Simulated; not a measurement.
Start of a relaxation of MgO 2H with hex-E stacking, 11 layers (in a parent form that need not be the stable one):

```
CELL_PARAMETERS angstrom
      3.31422     0.00000     0.00000
     -1.65711     2.87019     0.00000
      0.00000     0.00000    28.17556
ATOMIC_POSITIONS crystal
  Mg 0.00000 0.00000 0.00000
  O  0.00000 0.00000 0.06818
  Mg 0.33333 0.66667 0.09091
  O  0.33333 0.66667 0.15909
  Mg 0.00000 0.00000 0.18182
  O  0.00000 0.00000 0.25000
  Mg 0.33333 0.66667 0.27273
  O  0.33333 0.66667 0.34091
  Mg 0.00000 0.00000 0.36364
  O  0.00000 0.00000 0.43182
  Mg 0.33333 0.66667 0.45455
  O  0.33333 0.66667 0.52273
  Mg 0.00000 0.00000 0.54545
  O  0.00000 0.00000 0.61364
  Mg 0.33333 0.66667 0.63636
  O  0.33333 0.66667 0.70455
  Mg 0.00000 0.00000 0.72727
  O  0.00000 0.00000 0.79545
  Mg 0.33333 0.66667 0.81818
  O  0.33333 0.66667 0.88636
  Mg 0.66667 0.33333 0.90909
  O  0.66667 0.33333 0.97727
```

Method: PBE (plane waves to 420 eV, PAW). Scalar-relativistic, without spin–orbit coupling. Its k-point mesh 9×9×2, Fermi–Dirac width 0.01 eV.

Held fixed: cell quantities a, b, gamma; free forces relaxed under 0.01 eV/Å.

What does it relax into, and how much energy is released?

The energy falls by 0.297 eV, and the end has space group P3m1, which the start had and the run cannot lower.

```
CELL_PARAMETERS angstrom
      3.31422     0.00000     0.00000
     -1.65711     2.87019     0.00000
      0.00000     0.00000    28.46705
ATOMIC_POSITIONS crystal
  Mg 0.00000 0.00000 0.99984
  O  0.00000 0.00000 0.07087
  Mg 0.33333 0.66667 0.09179
  O  0.33333 0.66667 0.16200
  Mg 0.00000 0.00000 0.18217
  O  0.00000 0.00000 0.25238
  Mg 0.33333 0.66667 0.27255
  O  0.33333 0.66667 0.34276
  Mg 0.00000 0.00000 0.36293
  O  0.00000 0.00000 0.43314
  Mg 0.33333 0.66667 0.45331
  O  0.33333 0.66667 0.52353
  Mg 0.00000 0.00000 0.54370
  O  0.00000 0.00000 0.61391
  Mg 0.33333 0.66667 0.63408
  O  0.33333 0.66667 0.70429
  Mg 0.00000 0.00000 0.72446
  O  0.00000 0.00000 0.79469
  Mg 0.33333 0.66667 0.81521
  O  0.33333 0.66667 0.88627
  Mg 0.66667 0.33333 0.90754
  O  0.66667 0.33333 0.97858
```
